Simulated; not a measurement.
# ZnTe under a change: tensor shear ε_yz = +0.73 %

Consider ZnTe in the zinc blende structure (space group F-43m, No. 216; a = 6.0658 Å). Axes: x, y, z lie along the cube axes.

Perturbation: a pure shear with ε_yz = ε_zy = 0.0073; the atoms relax in the strained cell.

Method: PBEsol, spin-orbit coupling left out, earlier PAW set. Γ-centred 9×9×9 mesh, Fermi–Dirac width 0.05 eV.

| quantity | base | changed | shift |
|---|---|---|---|
| volume per atom | 27.90 Å³ | 27.90 Å³ | 0.00 Å³ |
| space group | F-43m (No. 216) | Imm2 (No. 44) | – |
| shortest interatomic distance | 2.627 Å | 2.623 Å | -0.004 Å |
| energy relative to the base (free energy F) | 0 meV/atom | +0.6 meV/atom | +0.6 meV/atom |
| band gap | 1.23 eV | 1.18 eV | -0.05 eV |
| gap character | direct at Γ | direct at Γ | – |
| electron mass (principal values) | 0.083 mₑ (at Γ) | 0.081, 0.083, 0.085 mₑ (at Γ) | – |
| valence-band top at Γ (three highest levels, from the VBM) | 0.00, 0.00, 0.00 eV | 0.00, -0.05, -0.10 eV | – |
| stress (xx, yy, zz, yz, xz, xy; compression positive) | – | (0.00, 0.01, 0.01, -0.47, 0.00, 0.00) GPa | – |

Final structure:

```
CELL_PARAMETERS angstrom
      0.00000     3.05505     3.05505
      3.03291     0.02214     3.03291
      3.03291     3.03291     0.02214
ATOMIC_POSITIONS crystal
  Te 0.74874 0.75126 0.75126
  Zn 0.00126 0.99874 0.99874
```

Cost of the whole job for the changed cell (relaxation, final SCF and bands): about 50 core-seconds (a rough figure).

With Te present, leaving out spin-orbit coupling can change the band edges. Effective masses come from finite differences of ±0.01 Å⁻¹. One number stands for values within 4 % of each other. Whether these cells are dynamically stable was not tested. k-point labels follow each cell's own Brillouin zone.
